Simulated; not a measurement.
**Migration barriers: interstitial H in zinc-blende ZnS, charge state +1**

Defect: interstitial H in zinc-blende ZnS, charge state +1. All values below come from PBE, PAW (plane waves to 420 eV).

64-site cell at the relaxed PBE lattice, the Γ point alone, smearing 0.01 eV, spin-restricted, no finite-size correction. No zero-point or tunnelling terms. The charge state is imposed; whether it is stable for some Fermi level was not computed. Sites that were not tried may lie lower.

Barriers: single points on a 2×2×2 k-point mesh shifted by half a step at the bands' geometries.

```csv
Route,Start site over the lowest site run (eV),Hop (Å),Forward barrier (eV),Backward barrier (eV),Neighbours at the start,Neighbours at the saddle,Saddle order,"Forward, on the band's own sampling (eV)"
"several atoms move together, H the farthest",0.15,1.65,0.03,0.18,S at 1.35 Å,S at 1.37 Å,"not checked, on a symmetry element",0.05
"several atoms move together, H the farthest",0.15,1.06,0.46,0.46,S at 1.35 Å,"S at 1.69, S at 1.71; Zn at 2.01 Å","not checked",0.49
```

Paths come from climbing-image nudged elastic band runs. Of the routes that converged and passed our checks, the lowest saddle point lies 0.18 eV above the lowest of the sites run (several atoms move together, H the farthest); other sites, such as split forms, and other routes may lie lower. On that route H stays bonded to the same S atom and turns about it, which alone doesn't carry H through the crystal. The route with the 0.46 eV barrier passes H from one S atom to another. A band can be held on a symmetry element, so unchecked saddle points there may be too high.

The whole set of runs took about 1.8 core-hours (a rough figure).
